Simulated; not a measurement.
Consider Ga2O3 in the corundum structure (space group R-3c, No. 167).

```
Ga2O3
1.0
    2.52885     1.46003     4.54101
   -2.52885     1.46003     4.54101
    0.00000    -2.92006     4.54101
Ga O
4 6
Cartesian
  0.00000   0.00000   8.77535
  0.00000   0.00000   1.96384
  0.00000   0.00000   4.84767
  0.00000   0.00000  11.65918
  0.76657   1.59232   5.67626
 -1.76228  -0.13229   5.67626
 -0.76657  -1.59232   7.94676
 -0.99571   1.46003   7.94676
  1.76228   0.13229   7.94676
  0.99571  -1.46003   5.67626
```

Computed with an electronic-structure code, PBE, PAW, cutoff 420 eV, without spin-orbit coupling.

Strains are applied to the cell and any free atomic positions relax.

One change was made to it. Results:

```tsv
quantity	base	after
electron mass	0.21 mₑ (at Γ)	0.24 mₑ (at Γ)
pressure (mean of the normal stresses, compression positive)	0.01 GPa	15.98 GPa
band gap	2.40 eV	3.13 eV
width of the top valence band	0.43 eV	0.46 eV
```

**Question.** What was done to the base?
(A) isotropic strain −2.25 %
(B) isotropic strain −0.75 %
(C) isotropic strain −3.00 %

**Answer.** A, isotropic strain −2.25 %. For comparison, the band gap in the other runs: isotropic strain −0.75 % gives 2.64 eV; isotropic strain −3.00 % gives 3.39 eV.

Effective masses come from finite differences of ±0.01 Å⁻¹. Stability against distortions was not tested.
